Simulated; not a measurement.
## TaS2: pressure series

The reference is TaS₂ in the CdI2 type structure (space group P-3m1, No. 164; layered, stacked along the Cartesian z axis).

```
TaS2
1.0
    3.36644     0.00000     0.00000
   -1.68322     2.91543     0.00000
    0.00000     0.00000     5.95434
Ta S
1 2
Direct
  0.00000   0.00000   0.00000
  0.33333   0.66667   0.25511
  0.66667   0.33333   0.74489
```

Cell and atoms are relaxed at each pressure.

Method: r2SCAN+rVV10 (plane waves to 500 eV, PAW, no spin-orbit coupling).

Candidates:
(a) pressure 2.1 GPa
(b) pressure 22.5 GPa
(c) pressure −1 GPa
(d) pressure 9 GPa

Before the change:

```
Property   Value
---------  -----
c/a ratio  1.769
```

Q: Order them by c/a ratio, lowest first.

A: (b) pressure 22.5 GPa (1.650), (d) pressure 9 GPa (1.676), (a) pressure 2.1 GPa (1.727), (c) pressure −1 GPa (1.808)

Load acts through the strain it causes; cell and atoms are relaxed under it. Whether these cells are dynamically stable was not tested. No other phases were tried under pressure. The final runs are not spin-polarised. An odd electron count without spin: TaS2.

The program is a first-principles code.
